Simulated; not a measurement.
**How far PBE-D3(BJ) and r2SCAN+rVV10 part for MoSe2, pressure 75 GPa**

Take MoSe$_{2}$ in the 2H-MoS2 type structure (space group P6_3/mmc, No. 194; a = 3.277 Å, c = 12.731 Å; layered, stacked along the Cartesian z axis) as the base.

(Cell as relaxed with PBE-D3(BJ).)

Levels (PAW, earlier PAW set): PBE-D3(BJ) (420 eV, without spin-orbit coupling); r2SCAN+rVV10 (500 eV, no SOC).

Each level relaxes its own structure.

```tsv
base	PBE-D3(BJ)	r2SCAN+rVV10
volume per atom	19.73 Å³	20.64 Å³
lattice parameter a	3.277 Å	3.305 Å
band gap	0.74 eV	0.98 eV
```

One thing is altered: cell and atoms relaxed at a pressure of 75 GPa.

```tsv
quantity	PBE-D3(BJ)	r2SCAN+rVV10
shortest interatomic distance	2.379 Å	2.379 Å
c/a ratio	3.811	3.768
band gap	zero	zero
```

PBE-D3(BJ)'s c/a ratio lies 0.043 above r2SCAN+rVV10's; the two agree on the shortest interatomic distance and band gap. Neither level is exact; r2SCAN+rVV10 is the comparison here, not a measurement.

A case with no gap was solved on a k-mesh chosen for an insulator, which is coarse for it. Load acts through the strain it causes; cell and atoms are relaxed under it. No phonon test of stability was made. Competing high-pressure phases were not computed. The final runs are not spin-polarised.
